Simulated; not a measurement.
```xyz
7
Lattice="6.0445 0.0000 0.0000 0.0000 6.0445 0.0000 3.0222 -3.0222 6.3968" Properties=species:S:1:pos:R:3 pbc="T T T"
In     3.0222     0.0000     3.1984
Hg     0.0000     0.0000     0.0000
Te     1.3073     4.3136     1.7877
Te     7.3359     1.7149     4.6091
Te     4.7371     1.7308     1.7877
Te     4.7531    -1.7149     4.6091
In     3.0222     3.0222     0.0000
```

No spin polarisation.

Method: PBEsol, no SOC. Settings: 8×8×8 k-points, 0.05 eV Fermi–Dirac smearing.

Problem. Estimate the gap character.

Solution. Direct at Γ.

Problem. Predict the electron mass.

Solution. 0.094 mₑ out of plane, 0.039 mₑ in plane (at Γ).

Problem. What pressure (mean of the normal stresses, compression positive) does the calculation give?

Solution. 8.4 kbar.

Spin-orbit coupling, missing from the scalar runs, can matter with Hg and Te. The cells carry an imposed strain or load. Masses are band curvatures over ±0.01 Å⁻¹ around the edge. No phonon test of stability was made. The cell was made from In₂HgTe₄ (space group I-4, No. 82) by this change: biaxial strain −3.00 %, plane normal [001], relaxed out of plane.
